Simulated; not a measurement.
Structures of equal composition on the (111) surface of fcc Cu: a layer of V in place of the second plane; a layer of V in place of the third plane. The slabs share one bottom face, and each structure is named by its start. These are constructed structures in small cells; real faces may alloy, dewet or reconstruct in larger ones, and not all known structures of the face are among them. Slabs of about 11 Å, Fermi-Dirac smearing of 0.1 eV. Bottom of the slabs: a bare face, its two planes held. Relaxed from the named starts with such symmetry as they have, on meshes of like density; energies extrapolated to zero smearing; spin only where a row says so; no spin-orbit coupling, no U. Brackets mark spin-polarised runs, whose order is one that fits the cell.

Computed with PBE (plane waves to 420 eV, PAW).

**Question.** Put the candidates in order of energy per 1x1 cell, lowest first, for PBE.

**Answer.** a layer of V in place of the third plane (0.000 eV [spin start, no net moment]), a layer of V in place of the second plane (0.103 eV [spin start, no net moment])
